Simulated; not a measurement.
Consider the energy of the reaction as written. Reaction: 4 Se (P3₁21) + 4 Sn (white tin) → cell A. Negative: the products are lower in energy.

Cell A: a slab of composition Sn4Se4, 8 atoms, square cell of 4.40 Å (19.4 Å²), symmetry P2₁/m, 8.6 Å thick under 16 Å of vacuum, in-plane vectors held at the given values, so it may be strained; planes from bottom to top: SnSe × 4; a model cell; spin state with PBE: run without spin, k-point mesh 7×7×1.
```
CELL_PARAMETERS angstrom
      4.40422     0.00000     0.00000
      0.00000     4.40422     0.00000
      0.00000     0.00000    25.02198
ATOMIC_POSITIONS crystal
  Sn 0.83687 0.46629 0.32878
  Sn 0.33535 0.96648 0.44447
  Se 0.91677 0.46655 0.43653
  Se 0.41414 0.96651 0.33590
  Sn 0.51506 0.46726 0.55554
  Sn 0.01341 0.96683 0.67121
  Se 0.43619 0.46740 0.66411
  Se 0.93361 0.96741 0.56347
```

Reference: Se (P3₁21), 3 atoms in the cell, k-point mesh 12×12×8 on the run's own vectors. Conventional cell: a = 4.066 Å, b = 4.066 Å, c = 5.131 Å, α = 90.00°, β = 90.00°, γ = 120.00°.

Reference: Sn (white tin, I4₁/amd), 2 atoms in the cell, k-point mesh 22×22×22 on the run's own vectors. Conventional cell: a = 5.8626 Å, b = 5.8626 Å, c = 3.1683 Å, α = 90.00°, β = 90.00°, γ = 90.00°.

Plane-wave PAW calculations with the program, its default PAW set, cutoff 420 eV, 500 eV for r2SCAN. The structures are at rest with PBE+D3(BJ), within the held lattices; other levels are single points on them. HSE06 runs on coarser k-point meshes, mended by the PBE difference between the two meshes. Some cells are metallic or hold partly filled levels, where a hybrid on a coarse mesh is less sure. Neutral cells; Fermi-Dirac smearing of at most 0.10 eV in the solids, energies taken to zero width. The lattices are those relaxed with PBE+D3(BJ) or held as stated, so at other levels the solids can be strained, which adds to the spread. A dispersion term (D3(BJ), or D4 for r2SCAN) was computed beside these levels and is taken off wherever the name lacks it. Static lattices, no vibrational contributions. The structures are the rest points that the relaxations reached, not proven lowest. Spin-orbit coupling is left out. Values are for these cell sizes. Cell A has symmetry P2₁/m and got no random move, so less symmetric positions, which may lie lower, weren't tried.

Question: Estimate the value that r2SCAN returns for this input.

Answer: -3.86 eV, for 4 Se (P3₁21) + 4 Sn (white tin) → cell A.

Question: List the value at the remaining levels and say how far they part.

Answer: 
| Functional | value (eV) | less r2SCAN |
|---|---|---|
| PBE | -3.56 | 0.30 |
| PBE+D3(BJ) | -2.92 | 0.94 |
| r2SCAN+D4 | -3.62 | 0.24 |
| HSE06 | -3.87 | -0.01 |

The levels span 0.95 eV, from HSE06 (-3.87) to PBE+D3(BJ) (-2.92).
